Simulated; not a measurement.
## RbBr: response to strain

Take RbBr in the rock salt structure (space group Fm-3m, No. 225) as the base.

```yaml
crystal:
  lattice:
    - [0.00000, 3.42164, 3.42164]
    - [3.42164, 0.00000, 3.42164]
    - [3.42164, 3.42164, 0.00000]
  atoms:
    - { symbol: Rb, position: [0.00000, 0.00000, 0.00000] }
    - { symbol: Br, position: [0.50000, 0.50000, 0.50000] }
```

Cartesian axes are those of the cell as printed.

Strains are applied to the cell and any free atomic positions relax; under biaxial strain the out-of-plane vector relaxes too.

All numbers come from PBEsol, PAW, 420 eV (scalar-relativistic without spin-orbit coupling).

Notes on the quantities. energy relative to the base: free energy F.

```json
[
 {"biaxial strain, plane normal [111], relaxed out of plane (%)": "0", "energy relative to the base (meV/atom)": "0.0"},
 {"biaxial strain, plane normal [111], relaxed out of plane (%)": "0.42", "energy relative to the base (meV/atom)": "0.1"},
 {"biaxial strain, plane normal [111], relaxed out of plane (%)": "0.83", "energy relative to the base (meV/atom)": "0.3"},
 {"biaxial strain, plane normal [111], relaxed out of plane (%)": "1.25", "energy relative to the base (meV/atom)": "?"},
 {"biaxial strain, plane normal [111], relaxed out of plane (%)": "1.67", "energy relative to the base (meV/atom)": "1.1"},
 {"biaxial strain, plane normal [111], relaxed out of plane (%)": "2.08", "energy relative to the base (meV/atom)": "1.8"},
 {"biaxial strain, plane normal [111], relaxed out of plane (%)": "2.5", "energy relative to the base (meV/atom)": "2.6"}
]
```

Fit ΔE = Aε² + Bε³ (ε in %) to the rows shown and predict the withheld row.

Least squares on the printed values gives A = 0.387 and B = 0.012 meV/atom (largest residual 0.0 meV/atom); this predicts 0.6 meV/atom, and the run gives 0.6 meV/atom, in agreement.

Whether these cells are dynamically stable was not tested.
